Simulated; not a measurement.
# Response to strain in LiCl

Take LiCl in the rock salt structure (space group Fm-3m, No. 225; a = 5.150 Å) as the base. Axes: x, y, z lie along the cube axes.

Strains are applied to the cell and any free atomic positions relax.

Method: PBE (PAW, no spin-orbit coupling).

Candidates:
(a) uniaxial strain ε_zz = +2.00 %
(b) uniaxial strain ε_zz = −2.50 %
(c) uniaxial strain ε_zz = +3.00 %

Before the change:

The band gap comes out as 6.26 eV.

**Question.** Order them by band gap, highest first.

**Answer.** (b) uniaxial strain ε_zz = −2.50 % (6.38 eV), (a) uniaxial strain ε_zz = +2.00 % (6.12 eV), (c) uniaxial strain ε_zz = +3.00 % (6.05 eV)

No phonon test of stability was made.
